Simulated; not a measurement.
The reference is TlBr in the CsCl type structure (space group Pm-3m, No. 221).

```xyz
2
Lattice="4.0532 0.0000 0.0000 0.0000 4.0532 0.0000 0.0000 0.0000 4.0532" Properties=species:S:1:pos:R:3 pbc="T T T"
Tl     0.0000     0.0000     0.0000
Br     2.0266     2.0266     2.0266
```

Cartesian axes are those of the cell as printed.

Calculations: PBE, no SOC.

The change: uniaxial strain ε_zz = +2.00 %, all other strain components held at zero; the atoms relax in the strained cell.

Task: Predict the stress tensor and what it implies for the stiffness.

Result: Stress of the strained cell less that of the base (GPa, compression positive):
```
  -0.21    0.00    0.00
   0.00   -0.21    0.00
   0.00    0.00   -0.68
```

Then −Δσ_ii/ε with ε = 0.0200 gives secant stiffness values (nonlinear terms included at this strain): C33 ≈ 34 GPa.

Stability against distortions was not tested.
